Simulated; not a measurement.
System: interstitial H in ordered Si6Ge2 alloy (charge state +1). Level of theory: PBE, PAW (plane waves to 420 eV).

The input:

Input:
```yaml
crystal:
  lattice:
    - [11.73960818, 0.0, 0.0]
    - [0.0, 11.73960818, 0.0]
    - [0.0, 0.0, 11.06160452]
  atoms:
    - { symbol: Ge, position: [0.1661958, 0.1667695, -0.0002346] }
    - { symbol: Ge, position: [0.1694613, 0.170771, 0.5055701] }
    - { symbol: Ge, position: [0.1662542, 0.5004275, 0.0005945] }
    - { symbol: Ge, position: [0.1663137, 0.5000858, 0.4996791] }
    - { symbol: Ge, position: [0.1661878, 0.834332, -0.0001391] }
    - { symbol: Ge, position: [0.168591, 0.8313149, 0.5038638] }
    - { symbol: Ge, position: [0.4988726, 0.1670983, -0.0003933] }
    - { symbol: Ge, position: [0.5011403, 0.1675093, 0.5010824] }
    - { symbol: Ge, position: [0.4998398, 0.5007613, 0.0007297] }
    - { symbol: Ge, position: [0.4998809, 0.500619, 0.4998099] }
    - { symbol: Ge, position: [0.4997527, 0.8330773, -0.0004479] }
    - { symbol: Ge, position: [0.5008356, 0.8324848, 0.5009764] }
    - { symbol: Ge, position: [0.8284852, 0.1687974, -0.0036523] }
    - { symbol: Ge, position: [0.8335899, 0.1674886, 0.4998839] }
    - { symbol: Ge, position: [0.8330734, 0.5002187, 0.0004076] }
    - { symbol: Ge, position: [0.8330322, 0.5003051, 0.5003244] }
    - { symbol: Ge, position: [0.8305896, 0.8320399, -0.0028731] }
    - { symbol: Ge, position: [0.8339701, 0.8338077, 0.4995252] }
    - { symbol: Si, position: [0.1948053, -0.0019982, 0.3927055] }
    - { symbol: Si, position: [0.1670924, 0.0002885, 0.8711768] }
    - { symbol: Si, position: [0.1662094, 0.3329679, 0.3708263] }
    - { symbol: Si, position: [0.1668654, 0.3339502, 0.8720256] }
    - { symbol: Si, position: [0.1666141, 0.6672597, 0.370886] }
    - { symbol: Si, position: [0.1666748, 0.6666551, 0.8721348] }
    - { symbol: Si, position: [0.5036503, -0.0000755, 0.3732617] }
    - { symbol: Si, position: [0.5005207, -0.0001152, 0.8717897] }
    - { symbol: Si, position: [0.4996327, 0.3338431, 0.3721657] }
    - { symbol: Si, position: [0.5002716, 0.3345103, 0.8728486] }
    - { symbol: Si, position: [0.500084, 0.6668859, 0.3714099] }
    - { symbol: Si, position: [0.5005538, 0.666612, 0.8718113] }
    - { symbol: Si, position: [0.8280603, 0.0008215, 0.3715793] }
    - { symbol: Si, position: [0.8323644, 0.0002652, 0.870406] }
    - { symbol: Si, position: [0.8324849, 0.334029, 0.3714341] }
    - { symbol: Si, position: [0.832012, 0.3354563, 0.8703155] }
    - { symbol: Si, position: [0.8325252, 0.667003, 0.3717879] }
    - { symbol: Si, position: [0.8326976, 0.6655682, 0.8706865] }
    - { symbol: Si, position: [-0.0163984, 0.001062, 0.2291031] }
    - { symbol: Si, position: [-0.0001057, 0.0004381, 0.7499392] }
    - { symbol: Si, position: [-0.0011286, 0.3338077, 0.2500322] }
    - { symbol: Si, position: [-0.000239, 0.3342178, 0.7504311] }
    - { symbol: Si, position: [-0.0008577, 0.667348, 0.2506321] }
    - { symbol: Si, position: [-0.0000075, 0.6664784, 0.7503924] }
    - { symbol: Si, position: [0.3414821, -0.0001587, 0.2493311] }
    - { symbol: Si, position: [0.3344246, -0.0002301, 0.7511785] }
    - { symbol: Si, position: [0.333175, 0.3335146, 0.2501836] }
    - { symbol: Si, position: [0.3341334, 0.3350096, 0.7516988] }
    - { symbol: Si, position: [0.3332026, 0.6665404, 0.2501942] }
    - { symbol: Si, position: [0.3338089, 0.6657813, 0.7512928] }
    - { symbol: Si, position: [0.6653546, 0.000545, 0.2482562] }
    - { symbol: Si, position: [0.6665187, 0.000248, 0.7493586] }
    - { symbol: Si, position: [0.6656305, 0.3339017, 0.2501083] }
    - { symbol: Si, position: [0.6659526, 0.3344731, 0.7496649] }
    - { symbol: Si, position: [0.6663188, 0.6670451, 0.2497706] }
    - { symbol: Si, position: [0.666754, 0.6662427, 0.7495366] }
    - { symbol: Si, position: [-0.0050029, 0.1713964, 0.1223256] }
    - { symbol: Si, position: [-0.0005143, 0.167539, 0.6296074] }
    - { symbol: Si, position: [-0.0004243, 0.5007286, 0.129224] }
    - { symbol: Si, position: [-0.0000947, 0.5004079, 0.6281508] }
    - { symbol: Si, position: [-0.0034703, 0.8305358, 0.1240469] }
    - { symbol: Si, position: [-0.000089, 0.8334762, 0.6291936] }
    - { symbol: Si, position: [0.3332715, 0.1670158, 0.128947] }
    - { symbol: Si, position: [0.3361314, 0.1683423, 0.6319785] }
    - { symbol: Si, position: [0.3331118, 0.500095, 0.1285595] }
    - { symbol: Si, position: [0.3334537, 0.5003906, 0.6282086] }
    - { symbol: Si, position: [0.3333394, 0.8328036, 0.1284607] }
    - { symbol: Si, position: [0.3351469, 0.8320683, 0.6307502] }
    - { symbol: Si, position: [0.6647004, 0.167679, 0.1283264] }
    - { symbol: Si, position: [0.667001, 0.1672722, 0.6288067] }
    - { symbol: Si, position: [0.6661812, 0.5001652, 0.128713] }
    - { symbol: Si, position: [0.6661471, 0.5001911, 0.6280703] }
    - { symbol: Si, position: [0.6657673, 0.8335179, 0.1278217] }
    - { symbol: Si, position: [0.6672271, 0.8330562, 0.6286401] }
    - { symbol: H, position: [0.0830131, 0.0020233, 0.3102409] }
  symmetry: { detect: false }
basis:
  ecutwfc: 420
  ecutrho_ratio: 4
  xc_grid: 2
kpoints:
  mp_grid: { grid: [2, 2, 2], shift: [0.5, 0.5, 0.5] }
hamiltonian:
  xc: pbe
  dispersion: none
  pseudopotentials: { kind: paw }
total_charge: 1
scf:
  occupations: { method: fermi_dirac, width: 0.05 }
  n_extra_bands: 19
  lower_state_search: "off"
relax:
  f_tol: 0.025
  max_steps: 70
  adjacent_minimum: "off"
  escape_saddle: false
output:
  forces: true
```

Output (shortened: later set-up and iteration lines, positions, band rows cut):

```
Relaxation: its limit of steps is 70 (relax.max_steps)
WARN dft: RAYON_NUM_THREADS=8 ignored (pool sized by the plan → 8); use --threads N
Pseudopotentials: kind: paw
Pseudopotential: Ge, paw, valence charge 14
Pseudopotential: Si, paw, valence charge 4
Pseudopotential: H, paw, valence charge 1
Functional definition: PBE
Crystal: 73 atoms, lattice volume = 1524.493 Å³
Basis set: ecut = 420 eV, 29821 PW (Γ), exchange–correlation on 160×160×150 points (8 copies of the dense FFT grid, shifted against one another)
Bands: 253, of which v1, the nominal top of the filled ones, is band 234 counted from 1 (233 counted from 0)
Symmetry: 1 space group operations
k-points: 4 of 8 (time reversal used)
Initial density: superposition of atomic densities (neutral atoms scaled as one to the charged cell's electrons …
Initial wavefunctions: pseudopotential atomic-orbital guess
Eigensolver: davidson
Functional: x = pbe(κ = 0.804, μ = 0.2195149727645171), c = pbe(β = 0.06672455060314922)
SCF iter   1: F=—  HF=-111664.210404 eV  |F-HF|=—  |Δ(HF+E_count)|=         —  Δρ=5.07e-3  dr2=6.11e-1  ethr=1.77e-3  ⟨swp⟩=6.0  Hψ=4276  notcnv=0
all-band conjugate gradients solve this SCF's bands
preconditioner: auto → Resta (q_TF=auto, 2.241 Å⁻¹)
SCF iter   2: F=—  HF=-111664.050913 eV  |F-HF|=—  |Δ(HF+E_count)|=   1.59e-1  Δρ=1.53e-3  dr2=7.60e-2  ethr=1.31e-4  ⟨swp⟩=2.5  Hψ=2254  notcnv=0  defer=8
SCF iter   3: F=—  HF=-111664.025678 eV  |F-HF|=—  |Δ(HF+E_count)|=   2.52e-2  Δρ=9.26e-4  dr2=1.53e-2  ethr=1.62e-5  ⟨swp⟩=2.0  Hψ=1940  notcnv=0  defer=8
SCF iter   4: F=—  HF=-111664.022395 eV  |F-HF|=—  |Δ(HF+E_count)|=   3.28e-3  Δρ=2.44e-4  dr2=9.03e-4  ethr=3.27e-6  ⟨swp⟩=2.0  Hψ=1942  notcnv=0  defer=8
SCF iter   5: F=—  HF=-111664.022870 eV  |F-HF|=—  |Δ(HF+E_count)|=   4.75e-4  Δρ=6.82e-5  dr2=8.88e-5  ethr=1.93e-7  ⟨swp⟩=2.0  Hψ=1916  notcnv=0  defer=8
SCF iter   6: F=-111664.022904 eV  HF=-111664.022900 eV  |F-HF|=3.51e-6  |Δ(HF+E_count)|=   2.99e-5  Δρ=1.79e-5  dr2=9.31e-6  ethr=3.34e-9  ⟨swp⟩=4.0  Hψ=3476  notcnv=0
SCF 1 converged in 6 iterations: F = -111664.022904 eV  dr2 = 9.31e-6
relax step   1: F+E_penalty+E_count = -111664.02290389 eV  Δ(F+E_penalty+E_count) = +0.000e0 eV  max|allowed force component| = 2.044e0 eV/Å  Δτ_max = 0.0000 Å  (6 SCF iters, dr2 threshold 1.56e-5 eV, accepted)
density extrapolation: transplant  |δρ|_rms = 3.941e-2 e/Å³  SAD shift = 7.415e-2 e/Å³
SCF 2 converged in 4 iterations: F = -111664.203058 eV  dr2 = 5.41e-5
relax step   2: F+E_penalty+E_count = -111664.20305777 eV  Δ(F+E_penalty+E_count) = -1.802e-1 eV  max|allowed force component| = 6.938e-1 eV/Å  Δτ_max = 0.0932 Å  (4 SCF iters, dr2 threshold 1.00e-4 eV, accepted)
density extrapolation: transplant  |δρ|_rms = 3.932e-2 e/Å³  SAD shift = 4.270e-2 e/Å³
SCF 3 converged in 4 iterations: F = -111664.230673 eV  dr2 = 1.71e-5
relax step   3: F+E_penalty+E_count = -111664.23067314 eV  Δ(F+E_penalty+E_count) = -2.762e-2 eV  max|allowed force component| = 1.674e-1 eV/Å  Δτ_max = 0.0398 Å  (4 SCF iters, dr2 threshold 3.01e-5 eV, accepted)
density extrapolation: transplant  |δρ|_rms = 3.929e-2 e/Å³  SAD shift = 1.173e-2 e/Å³
SCF 4 converged in 5 iterations: F = -111664.233049 eV  dr2 = 3.15e-7
relax step   4: F+E_penalty+E_count = -111664.23304918 eV  Δ(F+E_penalty+E_count) = -2.376e-3 eV  max|allowed force component| = 2.936e-2 eV/Å  Δτ_max = 0.0092 Å  (5 SCF iters, dr2 threshold 1.75e-6 eV, accepted)
density extrapolation: transplant  |δρ|_rms = 3.929e-2 e/Å³  SAD shift = 7.796e-3 e/Å³
SCF 5 converged in 5 iterations: F = -111664.233285 eV  dr2 = 4.81e-8
relax step   5: F+E_penalty+E_count = -111664.23328545 eV  Δ(F+E_penalty+E_count) = -2.363e-4 eV  max|allowed force component| = 4.342e-3 eV/Å  Δτ_max = 0.0255 Å  (5 SCF iters, accepted)
SCF converged after 5 iterations
Stability not checked (too_few_readings)
Free energy (F): -111664.233285 eV
Harris-Foulkes:  -111664.233285 eV  (|F-HF|=1.84e-8)
Internal energy: -111664.232885 eV  (E = F + TS)
E sigma→0 (E₀):  -111664.233085 eV
Entropy (-TS):   -0.000400 eV (-0.005 meV/atom)
Fermi energy:    6.865086 eV
--- Per-component energies (eV) ---
  E_band       = -2745.845095
  E_kinetic    = 4166.287698
  E_local      = -53793.328283  (includes V_loc(G=0)·N_el)
  E_nonlocal   = 8935.773522
  E_hartree    = 23700.816261
  E_xc         = -4331.358260
  E_vxc        = -3675.421748  (∫ρ·V_xc dr)
  E_paw        = -64053.179584  (= ΣΔE_a)
  E_vpaw       = -5780.795409  (= ΣTr[D̂ρ^β])
  E_aug_tail   = 0.002752  (compensation charges beyond the density's cutoff)
  E_ewald      = -26289.246992
  E_smearing   = -0.000400  (= −TS)
  E_closure    = -0.000000  (closes the sum)
  E_deformation_potential = 12.717210  (in the stress; not in F)
  Σ components = -111664.233285   (vs F -111664.233285, Δ=0.00e0)
  [band-id]    e_kinetic+e_local+e_nonlocal+2·e_hartree+e_vxc+e_vpaw+e_augmentation_tail = -2745.848945   (vs E_band -2745.845095, Δ=-3.85e-3)
--- Forces (eV/Å), atoms counted from 1 ---
  atom   1  Ge     0.00101257    -0.00014630    -0.00061833
  atom   2  Ge    -0.00048850     0.00052326     0.00117748
  atom   3  Ge    -0.00000903    -0.00083158     0.00086176
  atom   4  Ge    -0.00008124    -0.00126255    -0.00119673
  atom   5  Ge    -0.00116346    -0.00030312    -0.00133550
  atom   6  Ge    -0.00059326     0.00086983    -0.00046064
  atom   7  Ge     0.00298230    -0.00020063    -0.00110095
  atom   8  Ge     0.00161909     0.00076038    -0.00159249
  atom   9  Ge     0.00034330     0.00081640    -0.00024546
  atom  10  Ge     0.00026455    -0.00093570    -0.00035180
  atom  11  Ge    -0.00098277    -0.00090898     0.00113344
  atom  12  Ge    -0.00161636     0.00000880     0.00145627
  atom  13  Ge    -0.00434212    -0.00202691    -0.00264767
  atom  14  Ge    -0.00046012     0.00044938    -0.00080571
  atom  15  Ge    -0.00057411     0.00074478     0.00136331
  atom  16  Ge     0.00054490    -0.00092200    -0.00096216
  atom  17  Ge     0.00258504    -0.00092101     0.00051272
  atom  18  Ge     0.00156021     0.00067975     0.00047718
  atom  19  Si    -0.00121975     0.00013993    -0.00088303
  atom  20  Si    -0.00049296    -0.00151532    -0.00061276
  atom  21  Si     0.00081847     0.00015084    -0.00347552
  atom  22  Si    -0.00067004     0.00190147     0.00110747
  atom  23  Si    -0.00009959     0.00002825     0.00316262
  atom  24  Si     0.00043484     0.00111308    -0.00083390
  atom  25  Si     0.00082949     0.00170257     0.00114622
  atom  26  Si    -0.00093796     0.00035535     0.00032632
  atom  27  Si    -0.00052200    -0.00039212    -0.00063211
  atom  28  Si    -0.00030378    -0.00020968     0.00013218
  atom  29  Si    -0.00062809    -0.00002866     0.00022444
  atom  30  Si    -0.00098827    -0.00000799    -0.00025724
  atom  31  Si     0.00009797     0.00178308     0.00117118
  atom  32  Si     0.00148314    -0.00005389     0.00090045
  atom  33  Si    -0.00025727    -0.00061063    -0.00080644
  atom  34  Si     0.00177428     0.00015739     0.00050311
  atom  35  Si     0.00031029     0.00019820     0.00062913
  atom  36  Si    -0.00058692     0.00103136     0.00007120
  atom  37  Si     0.00083240     0.00283582    -0.00350207
  atom  38  Si    -0.00058996    -0.00042062     0.00057286
  atom  39  Si    -0.00171598    -0.00173902     0.00429975
  atom  40  Si    -0.00144768     0.00009148    -0.00034345
  atom  41  Si    -0.00066542    -0.00166874    -0.00165017
  atom  42  Si    -0.00130531     0.00227807     0.00023557
  atom  43  Si     0.00050944     0.00163610     0.00011759
  atom  44  Si     0.00033645    -0.00078312     0.00032948
  atom  45  Si     0.00017424    -0.00041919    -0.00042940
  atom  46  Si    -0.00016963     0.00109788    -0.00001476
  atom  47  Si    -0.00007024    -0.00124581    -0.00004022
  atom  48  Si     0.00055096     0.00206478    -0.00106131
  atom  49  Si     0.00078348     0.00195635     0.00123285
  atom  50  Si     0.00019371     0.00033554     0.00057773
  atom  51  Si     0.00077148     0.00008488     0.00060685
  atom  52  Si    -0.00045255     0.00003169     0.00018940
  atom  53  Si    -0.00030993    -0.00046501    -0.00001612
  atom  54  Si     0.00046331    -0.00064675     0.00019835
  atom  55  Si     0.00091436    -0.00104522     0.00073181
  atom  56  Si     0.00117265    -0.00135963    -0.00228370
  atom  57  Si     0.00000607    -0.00056417    -0.00099419
  atom  58  Si     0.00006977     0.00078871     0.00000253
  atom  59  Si     0.00271528     0.00115205     0.00133711
  atom  60  Si     0.00191397    -0.00352191     0.00175042
  atom  61  Si    -0.00030433     0.00111215    -0.00006427
  atom  62  Si     0.00140181    -0.00105193    -0.00136124
  atom  63  Si     0.00040975    -0.00014126    -0.00022509
  atom  64  Si     0.00012649     0.00115111    -0.00052136
  atom  65  Si    -0.00035799     0.00064089     0.00012605
  atom  66  Si    -0.00334311    -0.00350519    -0.00079571
  atom  67  Si    -0.00001800     0.00039058     0.00153591
  atom  68  Si    -0.00080810    -0.00055789    -0.00020420
  atom  69  Si    -0.00000292    -0.00071257     0.00049990
  atom  70  Si    -0.00035093     0.00093373     0.00008573
  atom  71  Si    -0.00073451    -0.00021288     0.00042030
  atom  72  Si     0.00162839    -0.00114502    -0.00097731
  atom  73  H     -0.00196095     0.00042165     0.00211317
  max |Σ_I F_I| component: 6.54e-5 eV/Å
--- Band table ---
  band table: none
--- Relaxed structure (5 steps of the walk, 5 accepted, 0 SCFs on fresh bases) ---
  F+E_penalty+E_count = -111664.23328545 eV   max|allowed force component| = 4.342e-3 eV/Å
```
